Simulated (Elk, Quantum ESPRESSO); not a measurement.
## Code comparison for ErNi4Au (F-43m, 6 atoms in the cell)

Self-consistent single point.

```yaml
crystal:
  lattice:
    - [0.00000, 3.47654, 3.47654]
    - [3.47654, 0.00000, 3.47654]
    - [3.47654, 3.47654, 0.00000]
  atoms:
    - { symbol: Er, position: [0.75000, 0.75000, 0.75000], spin: 3.0 }
    - { symbol: Ni, position: [0.12574, 0.12574, 0.12574] }
    - { symbol: Ni, position: [0.62278, 0.12574, 0.12574] }
    - { symbol: Ni, position: [0.12574, 0.12574, 0.62278] }
    - { symbol: Ni, position: [0.12574, 0.62278, 0.12574] }
    - { symbol: Au, position: [0.50000, 0.50000, 0.50000] }
```
(The spins are starting values, not results.)

All programs got the same cell, k-point mesh and kind of occupations, and the same starting moments (in Elk's words: spinpol = true; swidth = 0.00367493 Ha); potentials, basis and cutoffs are each program's usual ones.

```csv
code,model,size of the net moment (μB/atom),k-points,cutoff
Elk,"PBEsol, all-electron FP-LAPW, Elk's shipped species files, APW+lo basis with extra local orbitals",0.60,22,rgkmax 8
Quantum ESPRESSO,"PBEsol, SSSP 1.1.2 efficiency (PBE) pseudopotentials",0.00,16,60 Ry
```

The net moments differ, which can mean other magnetic states; other values may part for that reason too.

The spread over the programs that give each value: size of the net moment within 0.60 μB/atom.

The starting cell comes from a database of computed structures (which also holds hypothetical and non-ambient phases and stackings), without a prior relaxation at this level. Its lattice was rescaled by a random factor within 2.5 % of one. On Elk's run: Spin-orbit coupling is off. Only Er was given a starting moment; the Ni atoms took small moments parallel to it, and a start with Ni antiparallel to Er was not tried. With U or open f shells several self-consistent states can exist. The f electrons are in the valence without U or exact exchange, which can misplace them near the Fermi level. Spin-orbit terms, which matter for f shells, are left out. Values depend on the basis (sphere radii, cutoffs, local orbitals), which need not be converged.

Task: Why do the programs differ, and what cannot be compared?

Result: The programs ended in different magnetic states. Elk kept a moment, mostly on Er, while Quantum ESPRESSO lost the starting moment and ended almost non-magnetic, which is not the state expected of Er's open 4f shell. The difference in moment is therefore no measure of the potentials, basis or cutoffs. The zero of total energies and Fermi levels follows the potentials and each program's conventions, so they are not compared here. Elk treats all electrons, but the usual bases taken here (sphere radii, linearisation, local orbitals, empty states) were not tested for convergence, so the values are no reference for the others. Site moments depend on each program's spheres or projections; the total moment of the cell does not. The programs reduce the same mesh by symmetry to different extents, which changes the work and not the result.

Left out of this page: unnamed code (unsound by tests on forces, stress, charge or solver warnings).
